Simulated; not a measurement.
The structure below, a hypothetical stacking of WSe₂ layers and not the usual 2H one, was relaxed with PBE-D3(BJ) (PAW, no SOC).

Space group P6₃/mmc (No. 194); a = b = 3.287 Å, c = 12.945 Å, α = β = 90.00°, γ = 120.00°

```csv
atom,site,symmetry,x,y,z
Se,4f,3m.,0.6667,0.3333,0.1202
W,2b,-6m2,0.0000,0.0000,0.2500
```

**Question.** Write out a cell with all atoms.

**Answer.** 
```xyz
6
Lattice="3.2866 0.0000 0.0000 -1.6433 2.8463 0.0000 0.0000 0.0000 12.9455" Properties=species:S:1:pos:R:3 pbc="T T T"
Se     1.6433     0.9488     1.5561
W      0.0000     0.0000     3.2364
Se     1.6433     0.9488     4.9166
Se     0.0000     1.8975     8.0289
W      0.0000     0.0000     9.7091
Se     0.0000     1.8975    11.3894
```
This is the conventional cell.

Relaxations can't break the symmetry they start with, and stability was not tested.
